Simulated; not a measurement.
Surface energy of the (321) surface of bcc Rb in its 1x1 cell, outermost plane spacing 1.52 Å in the ideal cut, worked from total energies, which count from the potentials' own zero.

Level of theory: PBE (plane waves to 420 eV, PAW).

Model: 8-atom slab, 10.6 Å thick at the start, 8x3x1 mesh, Fermi-Dirac 0.1 eV, dipole correction, all atoms relaxed; held to the start's symmetry, so lower structures may exist; no spin, no spin-orbit, no U.

```
quantity                                             value
------------------------------------------  --------------
slab, Rb8                                   -26138.1032 eV
bulk cell, Rb, on the slab's in-plane mesh   -3267.3476 eV
area of one face                                 60.145 Å²
```

What surface energy follows, as the mean over the slab's two faces?

the slab holds N = 8 bulk cells, so E(slab) − N·E(bulk) = 0.68 eV. Divided by 2A = 120.29 Å² this is 5.6 meV/Å², and with 1 eV/Å² = 16.02 J/m², γ = 0.09 J/m².
